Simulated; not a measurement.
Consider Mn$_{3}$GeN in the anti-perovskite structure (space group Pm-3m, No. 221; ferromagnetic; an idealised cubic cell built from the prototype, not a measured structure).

```yaml
crystal:
  lattice:
    - [3.71617, 0.00000, 0.00000]
    - [0.00000, 3.71617, 0.00000]
    - [0.00000, 0.00000, 3.71617]
  atoms:
    - { symbol: Ge, position: [0.00000, 0.00000, 0.00000] }
    - { symbol: N, position: [0.50000, 0.50000, 0.50000] }
    - { symbol: Mn, position: [0.00000, 0.50000, 0.50000] }
    - { symbol: Mn, position: [0.50000, 0.50000, 0.00000] }
    - { symbol: Mn, position: [0.50000, 0.00000, 0.50000] }
```

The values are results of PBEsol, PAW, 420 eV (no spin-orbit coupling), not measurements.

Before the change:

```
Quantity                Value
-------------------  --------
Volume per atom      10.26 Å³
Largest site moment   0.65 μB
```

It is then changed as follows: a hydrostatic pressure of 5 GPa.

Question: Predict the new volume per atom and largest site moment.

Answer: The volume per atom shrinks by 0.18 Å³ to 10.08 Å³; the largest site moment is nearly the same (0.65 μB against 0.62 μB).

Other magnetic orders, which the real material may have, were not ruled out. Load acts through the strain it causes; cell and atoms are relaxed under it. No phonon test of stability was made. No other phases were tried under pressure.
